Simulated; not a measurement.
Data:

```
PbTiO3
1.0
    3.89007     0.00000     0.00000
    0.00000     3.89007     0.00000
    0.00000     0.00000     3.89007
Pb Ti O
1 1 3
Cartesian
  0.00000   0.00000   0.00000
  1.94503   1.94503   1.94503
  0.00000   1.94503   1.94503
  1.94503   1.94503   0.00000
  1.94503   0.00000   1.94503
```

No spin polarisation.

Level of theory: DFT with PBEsol, PAW potentials and a 420 eV plane-wave cutoff, no SOC. Settings: 9×9×9 k-points, 0.05 eV Fermi–Dirac smearing.

Question: Predict the band gap.

Answer: 1.54 eV.

Question: What is the computed gap character?

Answer: Direct at X.

Question: What is the computed width of the top valence band?

Answer: 1.41 eV.

With Pb present, leaving out spin-orbit coupling can change the band edges. Load acts through the strain it causes; cell and atoms are relaxed under it. Stability against distortions was not tested. The final runs are not spin-polarised. The cell was made from PbTiO3 in the cubic perovskite structure (space group Pm-3m, No. 221) by this change: pressure 4.5 GPa. Many cubic perovskites are stable only at high temperature; tilts and polar distortions were not tested. This is not the structure that PbTiO3 has at room temperature and ambient pressure.
